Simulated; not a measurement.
CdTe: element substitutions

The parent structure is CdTe in the zinc blende structure (space group F-43m, No. 216).

```xyz
2
Lattice="0.0000 3.2446 3.2446 3.2446 0.0000 3.2446 3.2446 3.2446 0.0000" Properties=species:S:1:pos:R:3 pbc="T T T"
Te     4.8669     4.8669     4.8669
Cd     0.0000     0.0000     0.0000
```

Each row replaces one element on all its sites; cell and atoms are relaxed.

Levels (PAW): PBEsol (420 eV, no spin-orbit coupling); r2SCAN (500 eV, no spin-orbit coupling).

Band gaps by level, all at the geometries relaxed with PBEsol:

```json
[
 {"case": "base", "PBEsol": "0.65 eV", "r2SCAN": "1.27 eV"},
 {"case": "Cd → Be", "PBEsol": "1.84 eV", "r2SCAN": "2.31 eV"},
 {"case": "Cd → Cu", "PBEsol": "zero", "r2SCAN": "zero"}
]
```

Single points use the geometry relaxed with PBEsol. With Te present, leaving out spin-orbit coupling can change the band edges. No phonon test of stability was made. As relaxed here, CuTe is a hypothetical phase, not in the database extracts checked. The final runs are not spin-polarised. An odd electron count without spin: CuTe.
